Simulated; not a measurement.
**A computed series for Tl: response to strain**

Base system: Tl in the hcp (Mg type) structure (space group P6_3/mmc, No. 194; a = 3.476 Å, c = 5.472 Å; relaxed with 0.1 eV smearing). Axes: x lies along a and z along c of the hexagonal cell.

Strains are applied to the cell and any free atomic positions relax.

Method: PBEsol (PAW; 420 eV plane waves; without spin-orbit coupling).

Notes on the quantities. energy relative to the base: free energy F.

```csv
uniaxial strain ε_xx (%),energy relative to the base (meV/atom)
0,0.0
0.5,0.1
1,0.3
1.5,0.8
2,?
2.5,2.1
3,2.9
```

Q: Fit ΔE = Aε² + Bε³ (ε in %) to the rows shown and predict the withheld row.

A: Least squares on the printed values gives A = 0.376 and B = -0.018 meV/atom (largest residual 0.1 meV/atom); this predicts 1.4 meV/atom, and the run gives 1.3 meV/atom, in agreement.

No phonon test of stability was made.
